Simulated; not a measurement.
Band offsets of ZnO less AlN at a (11-20) junction, both in the wurtzite type on the lattice of GaN, plain interfaces, from a 7/7 superlattice relaxed at PBE. Every level ran on that geometry; hybrids on coarser meshes.

Values marked by level come from PBE (plane waves to 420 eV, PAW); r2SCAN (plane waves to 500 eV, PAW); PBE with spin-orbit coupling (plane waves to 420 eV, PAW); HSE06 (plane waves to 420 eV, PAW); HSE06 with spin-orbit coupling (plane waves to 420 eV, PAW). Geometries and values that name no level are of the first. Values not marked SOC have no spin–orbit coupling; PBE gaps are too small against experiment. Its k-point mesh 4×5×1, Fermi–Dirac width 0.01 eV. HSE06 ran on meshes of its own (4×4×7, 4×4×6, 3×3×1, 3×3×6 and others); its edges and gaps are taken over the mesh and over extra points off it, mostly where PBE has its edges.

| level | valence offset (eV) | conduction offset (eV) | alignment |
|---|---|---|---|
| PBE | -0.24 | -2.94 | type II |
| r2SCAN | -0.30 | -3.18 | type II |
| PBE+SOC | -0.23 | -2.94 | type II |
| HSE06 edges, PBE line-up | … | … | … |
| HSE06 | … | … | – |
| HSE06+SOC edges, PBE+SOC line-up | … | … | … |

Question: Complete the blanks.

Answer: 
- HSE06 edges, PBE line-up, valence offset (eV): -0.59
- HSE06 edges, PBE line-up, conduction offset (eV): -2.91
- HSE06 edges, PBE line-up, alignment: type II
- HSE06, valence offset (eV): -0.70
- HSE06, conduction offset (eV): -3.02
- HSE06+SOC edges, PBE+SOC line-up, valence offset (eV): -0.59
- HSE06+SOC edges, PBE+SOC line-up, conduction offset (eV): -2.91
- HSE06+SOC edges, PBE+SOC line-up, alignment: type II

Against the last row, PBE's valence offset differs by +0.35 eV and its conduction offset by -0.03 eV (PBE less that row).
